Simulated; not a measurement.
Short convergence ladders for a (100) slab of IrO2 (cut from a parent of space group no. 136; 12 atoms in the cell)

```
CELL_PARAMETERS angstrom
      4.52250     0.00000     0.00000
      0.00000     3.16575     0.00000
      0.00000     0.00000    22.52041
ATOMIC_POSITIONS crystal
  Ir 0.00000 0.00000 0.44980
  Ir 0.50000 0.50000 0.34939
  O  0.30800 0.00000 0.31083
  O  0.19200 0.50000 0.41124
  O  0.80800 0.50000 0.48835
  O  0.69200 0.00000 0.38794
  Ir 0.00000 0.00000 0.65062
  Ir 0.50000 0.50000 0.55020
  O  0.30800 0.00000 0.51165
  O  0.19200 0.50000 0.61206
  O  0.80800 0.50000 0.68917
  O  0.69200 0.00000 0.58876
```

Base method: PBE (plane waves, PAW).

Base settings: basis.ecutwfc = 420 eV; kpoints.mp_grid.grid = 5 7 1; hamiltonian.xc = pbe; hamiltonian.pseudopotentials = {kind: paw} (the program's default PAW files); scf.occupations.method = fermi_dirac; scf.occupations.width = 0.1 eV.

The count of work is k-points × plane waves × bands × iterations; it is no time. Core times come from one kind of shared machine, to one figure; runs under 30 s give none.

**The k-point mesh**

Only quantities that move along the ladder and can be compared are tabulated.

| kpoints.mp_grid.grid | free energy less the last step's (meV/atom) | largest difference of a force vector from the last step's (eV/Å) | count of work / last | core time / last (rough) |
|---|---|---|---|---|
| 2 2 1 | -77.92 | 1.125 | 0.032 | – |
| 2 3 1 | 17.25 | 0.263 | 0.029 | – |
| 3 4 1 | -1.25 | 0.264 | 0.038 | – |
| 4 5 1 | -1.15 | 0.058 | 0.064 | – |
| 4 6 1 | 0.95 | 0.019 | 0.086 | – |
| 5 7 1 | 0.26 | 0.027 | 0.086 | – |
| 5 8 1 | -0.35 | 0.014 | 0.095 | 0.1 |
| 6 9 1 | -0.03 | 0.007 | 0.14 | 0.1 |
| 7 10 1 | 0.12 | 0.006 | 0.17 | 0.2 |
| 9 12 1 | -0.01 | 0.003 | 0.25 | 0.3 |
| 10 14 1 | -0.01 | 0.001 | 0.34 | 0.3 |
| 12 17 1 | 0.00 | 0.000 | 0.45 | 0.5 |
| 14 19 1 | 0.00 | 0.000 | 0.57 | 0.6 |
| 16 23 1 | -0.01 | 0.000 | 0.77 | 0.8 |
| 19 27 1 | 0.00 | 0.000 | 1.0 | 1 |

Coarsest kpoints.mp_grid.grid that holds the free energy within 0.5 meV/atom of the last step, with all finer ones: 5 7 1, at 0.086 of the last step's count of work; the step before is off by 0.95 meV/atom.

Coarsest kpoints.mp_grid.grid that holds the forces within 0.005 eV/Å of the last step, with all finer ones: 9 12 1, at 0.25 of the last step's count of work and about 0.3 of the last step's time; the step before is off by 0.006 eV/Å.

**The depth of the slab**

On a (100) slab of IrO2 (cut from a parent of space group no. 136; 6 atoms in the cell), and deeper slabs.

Surface energy = (E_slab − N e_bulk)/2A, with e_bulk from the bulk crystal on its finest mesh (396 k-points); errors per atom of slab and bulk, whose meshes differ, grow with N.

The mesh stays at the base's, so the ladder's end is converged at best in this setting alone.

Only quantities that move along the ladder and can be compared are tabulated.

```tsv
atoms	unrelaxed surface energy (J/m²)	count of work / last	core time / last (rough)
6	2.039	0.065	–
12	2.090	0.18	–
18	2.089	0.33	0.2
24	2.091	0.52	0.4
30	2.092	0.74	0.8
36	2.092	1.0	1
```

Smallest size that holds the unrelaxed surface energy within 0.05 J/m² of the last step, with all finer ones: 12, at 0.18 of the last step's count of work; the step before is off by 0.054 J/m².

On the base run: the starting cell has typed, rounded lattice constants, without a prior relaxation at this level. The slab is cut from that crystal, and its faces are unrelaxed. Its lattice was rescaled by up to half a per cent. Spin polarisation is off. In the base run, forces exceed 1 eV/Å.

Keys are those of the program.
